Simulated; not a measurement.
Starting structure for OH on the 1x1 (10-10) surface of wurtzite ZnO (cut with top plane O + Zn), one in a 2x1 cell, started at the site 'hollow O'.

Host crystal: wurtzite ZnO, with a band gap (PBE, scalar-relativistic without spin-orbit coupling).

```xyz
34
Lattice="6.5590 0.0000 0.0000 0.0000 5.2938 0.0000 0.0000 0.0000 28.5000" Properties=species:S:1:pos:R:3 pbc="T T T"
O      1.6397     1.9980     9.5337
O      4.9192     1.9980     9.5337
Zn     1.6397     5.4592     9.8703
Zn     4.9192     5.4592     9.8703
O      0.0000     4.6170    10.4747
O      3.2795     4.6170    10.4747
Zn     0.0000     2.6193    10.3425
Zn     3.2795     2.6193    10.3425
O      0.0000     1.9680    12.3364
O      3.2795     1.9680    12.3364
Zn     0.0000     5.2726    12.4339
Zn     3.2795     5.2726    12.4339
O      1.6397     4.6064    13.3227
O      4.9192     4.6064    13.3227
Zn     1.6397     2.5965    13.2567
Zn     4.9192     2.5965    13.2567
O      1.6397     1.9595    15.1773
O      4.9192     1.9595    15.1773
Zn     1.6397     5.2434    15.2433
Zn     4.9192     5.2434    15.2433
O      0.0000     4.6149    16.1636
O      3.2795     4.6149    16.1636
Zn     0.0000     2.6257    16.0661
Zn     3.2795     2.6257    16.0661
O      0.0000     1.9701    18.0253
O      3.2795     1.9701    18.0253
Zn     0.0000     5.2662    18.1575
Zn     3.2795     5.2662    18.1575
O      1.6397     4.6449    18.9663
O      4.9192     4.6449    18.9663
Zn     1.6397     2.8123    18.6297
Zn     4.9192     2.8123    18.6297
O      0.8199     4.0393    19.8463
H      1.3699     4.0393    20.6463
```

The numbers are results of PBE (plane waves to 420 eV, PAW), not measurements.

Set-up: 34 atoms, 9.4 Å thick at the start under the adsorbate (thin: gaps and levels are the slab's own); mesh 3x4x1; 0.01 eV smearing; dipole correction on; 16 atoms held, the rest relaxed; no symmetry held; spin-polarised, no spin-orbit, no U, no dispersion correction. Held atoms (counted from 1): 1, 2, 3, 4, 5, 6, 7, 8, 9, 10, 11, 12, 13, 14, 15, 16.

**Question.** Which atoms move most when this structure relaxes, how far, and what energy is gained?

**Answer.** the energy falls by 4.91 eV. The run ends with a moment of 0.7 μB a cell, a value that depends on the mesh. At the end it is bonded to 2 Zn. In PBE it is, or lies within 0.03 eV of, the lowest of the starts that converged. Moves over a fifth of the largest (Å, atoms counted from 1):

```tsv
atom	Δx	Δy	Δz
O33	-0.82	-1.63	0.50
H34	-1.37	-0.88	0.31
Zn31	-0.15	-0.19	0.32
Zn32	0.16	-0.19	0.32
```

Path of the relaxation:

```json
[
 {"step": "1", "E − E_final (eV)": "4.906"},
 {"step": "4", "E − E_final (eV)": "1.397"},
 {"step": "7", "E − E_final (eV)": "0.490"},
 {"step": "10", "E − E_final (eV)": "0.349"},
 {"step": "13", "E − E_final (eV)": "0.301"},
 {"step": "16", "E − E_final (eV)": "0.221"},
 {"step": "19", "E − E_final (eV)": "0.010"},
 {"step": "22", "E − E_final (eV)": "0.000"}
]
```
